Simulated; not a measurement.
Consider SiC in the zinc blende structure (space group F-43m, No. 216; a = 4.3797 Å). Axes: x, y, z lie along the cube axes.

Calculations: PBE, no SOC, earlier PAW set.

A first run, uniaxial strain ε_xx = +1.05 %, gives secant values C11 ≈ 380 GPa and C12 ≈ 120 GPa from its stress. A second run applies uniaxial stress, 2 GPa tension along x.

Problem. What does linear elasticity predict for Young's modulus in the second run, and what does the run give?

Solution. Linear elasticity: (C11 − C12)(C11 + 2 C12)/(C11 + C12) = 320 GPa. The run gives 320 GPa; any difference comes from nonlinear terms at these strains and numerical noise.

Stability under load was not tested beyond the relaxation.
